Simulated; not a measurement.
**Mg2FeH6 (space group Fm-3m, No. 225; non-magnetic)**

```xyz
9
Lattice="0.0000 3.1720 3.1720 3.1720 0.0000 3.1720 3.1720 3.1720 0.0000" Properties=species:S:1:pos:R:3 pbc="T T T"
Mg     1.5860     1.5860     1.5860
Mg     4.7580     4.7580     4.7580
Fe     0.0000     0.0000     0.0000
H      3.1720     4.7936     3.1720
H      3.1720     1.5504     3.1720
H      1.5504     3.1720     3.1720
H      4.7936     3.1720     3.1720
H      3.1720     3.1720     4.7936
H      3.1720     3.1720     1.5504
```

Computed with DFT with PBEsol, PAW potentials and a 420 eV plane-wave cutoff, spin-orbit coupling left out. Settings: 9×9×9 k-points, 0.05 eV Fermi–Dirac smearing.

* **Volume per atom**: 7.09 Å³
* **Density**: 2.87 g/cm³
* **Band gap**: 1.80 eV, direct at X
* **Electron mass (principal values)**: 0.64, 0.64, 2.9 mₑ
* **Total energy**: -930.006 eV/atom (σ→0; compares only within this code and set-up)

Effective masses come from finite differences of ±0.01 Å⁻¹. Relaxations started from symmetric cells, and stability against distortions was not tested. Seeded moments were not kept for the base. The final runs are not spin-polarised.
